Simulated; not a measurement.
A structure of WTe2 on WTe2 (WTe2 trigonal-prismatic (1H), a metastable form; facing atoms over hollows or bridges) off equilibrium:

```xyz
6
Lattice="3.5102 0.0000 0.0000 -1.7551 3.0399 0.0000 0.0000 0.0000 28.5400" Properties=species:S:1:pos:R:3 pbc="T T T"
Te     1.7551     1.0133     9.0000
W      0.0000     2.0266    10.8100
Te     1.7551     1.0133    12.6200
Te     1.4626     2.5332    15.9200
W     -0.2925     1.5199    17.7300
Te     1.4626     2.5332    19.5400
```

Computed with PBE+D3(BJ) (plane waves to 420 eV, PAW). Spin–orbit coupling is left out. Its k-point mesh 9×9×1, Fermi–Dirac width 0.01 eV. A dipole correction is on.

Question: What forces act on the atoms (eV/Å, in the order given)?

Answer: 
```tsv
atom	Fx	Fy	Fz
Te1	-0.005	-0.003	-0.200
W2	0.017	-0.015	0.023
Te3	0.015	-0.076	0.043
Te4	-0.015	0.076	-0.043
W5	-0.017	0.015	-0.023
Te6	0.005	0.003	0.200
```
